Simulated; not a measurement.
The parent structure is BaZrO3 in the cubic perovskite structure (space group Pm-3m, No. 221; a = 4.2272 Å). Axes: x, y, z lie along the cube axes.

Method: PBE (PAW, scalar-relativistic without spin-orbit coupling).

Strains are applied to the cell and any free atomic positions relax; under biaxial strain the out-of-plane vector relaxes too.

One change was made to it. Results:

The smallest direct gap drops by 0.18 eV to 3.22 eV; the energy rises by 16 meV/atom.

Problem. Which change produced these results?
A) biaxial strain +0.60 %, plane normal [001], relaxed out of plane
B) biaxial strain +1.80 %, plane normal [001], relaxed out of plane
C) biaxial strain +2.40 %, plane normal [001], relaxed out of plane

Solution. C, biaxial strain +2.40 %, plane normal [001], relaxed out of plane. For comparison, the energy relative to the base in the other runs: biaxial strain +1.80 %, plane normal [001], relaxed out of plane gives +9.4 meV/atom; biaxial strain +0.60 %, plane normal [001], relaxed out of plane gives +1.1 meV/atom.

Stability against distortions was not tested.
